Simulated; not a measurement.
Consider the adsorption energy of NH3 on slab B, per molecule. Reaction: cell B + NH3 (gas) → cell A. The sign is products less reactants.

Cell A: a slab of TiSi2 (Fddd) cut along (001), 28 atoms, oblique cell of 9.57 × 4.78 Å (39.8 Å²), symmetry P1 within 0.02 Å, 9.3 Å thick under 16 Å of vacuum, in-plane vectors held at the crystal's; planes from bottom to top: Ti2Si4 × 4 | H3N, its two faces unlike (dipole correction applied); added, foreign or displaced atoms, above the top plane: NH3 bound through N to 1 Ti at 2.27 Å; against B it holds NH3 more, on a cell with six atoms a plane; spin state with PBE: run without spin, k-point mesh 4×7×1.
```
CELL_PARAMETERS angstrom
      9.56625     0.00000     0.00000
     -2.36726     4.15625     0.00000
      0.00000     0.00000    25.06850
ATOMIC_POSITIONS crystal
  Si 0.09322 0.88036 0.57287
  Si 0.43186 0.19304 0.57790
  Si 0.42710 0.68402 0.31601
  Si 0.09803 0.38579 0.31978
  Si 0.33609 0.34596 0.40214
  Si 0.17128 0.66647 0.40601
  Si 0.17257 0.16918 0.48814
  Si 0.33534 0.84236 0.49282
  Ti 0.24957 0.50423 0.57827
  Ti 0.24807 0.00645 0.31927
  Ti 0.00150 0.99350 0.40042
  Ti 0.00062 0.49412 0.49265
  Si 0.57784 0.81055 0.57633
  Si 0.89923 0.10408 0.57395
  Si 0.90278 0.60146 0.31944
  Si 0.57486 0.30175 0.31608
  Si 0.83165 0.31920 0.40535
  Si 0.66471 0.64068 0.40204
  Si 0.66525 0.14044 0.49081
  Si 0.83251 0.82281 0.48752
  Ti 0.75508 0.48155 0.57348
  Ti 0.75377 0.97900 0.31911
  Ti 0.49991 0.99248 0.40491
  Ti 0.50123 0.49261 0.48862
  N  0.24289 0.53150 0.66852
  H  0.32008 0.76402 0.67967
  H  0.28242 0.38799 0.68512
  H  0.13054 0.46440 0.68279
```

Cell B: a slab of TiSi2 (Fddd) cut along (001), 24 atoms, oblique cell of 9.57 × 4.78 Å (39.8 Å²), symmetry P2/c within 0.02 Å, 6.4 Å thick under 16 Å of vacuum, in-plane vectors held at the crystal's; planes from bottom to top: Ti2Si4 × 4; all atoms within 0.5 Å of the crystal's sites, relaxed with this symmetry kept, so that the two halves of the cell stay alike and no reconstruction could form; spin state with PBE: run without spin, k-point mesh 4×7×1.
```
CELL_PARAMETERS angstrom
      9.56625     0.00000     0.00000
     -2.36726     4.15625     0.00000
      0.00000     0.00000    22.41973
ATOMIC_POSITIONS crystal
  Si 0.08778 0.86151 0.64335
  Si 0.41222 0.13849 0.64335
  Si 0.41222 0.63849 0.35665
  Si 0.08778 0.36151 0.35665
  Si 0.33274 0.34066 0.45249
  Si 0.16726 0.65934 0.45249
  Si 0.16726 0.15934 0.54751
  Si 0.33274 0.84066 0.54751
  Ti 0.25000 0.50000 0.64242
  Ti 0.25000 0.00000 0.35758
  Ti 0.00000 0.00000 0.44992
  Ti 0.00000 0.50000 0.55008
  Si 0.58778 0.86151 0.64335
  Si 0.91222 0.13849 0.64335
  Si 0.91222 0.63849 0.35665
  Si 0.58778 0.36151 0.35665
  Si 0.83274 0.34066 0.45249
  Si 0.66726 0.65934 0.45249
  Si 0.66726 0.15934 0.54751
  Si 0.83274 0.84066 0.54751
  Ti 0.75000 0.50000 0.64242
  Ti 0.75000 0.00000 0.35758
  Ti 0.50000 0.00000 0.44992
  Ti 0.50000 0.50000 0.55008
```

Reference: an isolated NH3 molecule (singlet) in a box of 13 × 12 × 12 Å.

Plane-wave PAW calculations with the program, its default PAW set, cutoff 420 eV, 500 eV for r2SCAN. The structures are at rest with PBE, within the held lattices; other levels are single points on them. Neutral cells; Fermi-Dirac smearing of at most 0.05 eV in the solids, energies taken to zero width. The lattices are those relaxed with PBE, so at other levels the solids can be strained, which adds to the spread. Larger cells are relaxed from a start prepared with the learned potential CHGNet till forces fall under 0.03 eV/Å, which some starts already meet. A dispersion term (D3(BJ), or D4 for r2SCAN) was computed beside these levels and is taken off wherever the name lacks it. No zero-point or thermal terms. Cell B is at rest only within its symmetry and may not be the clean slab's lowest state: in cell A the silicon atoms shift unlike in the two halves of the cell, even on the bare face far from NH3. The value thus holds the energy of this distortion of the slab as well as that of the bond to NH3. Values are for these cell sizes.

Predict the value from PBE.

-1.05 eV, for cell B + NH3 (gas) → cell A.

List the value at the remaining levels and say how far they part.


```
Method  value (eV)  less PBE
------  ----------  --------
r2SCAN       -1.26     -0.21
```

The levels shown span 0.21 eV, from r2SCAN (-1.26) to PBE (-1.05).
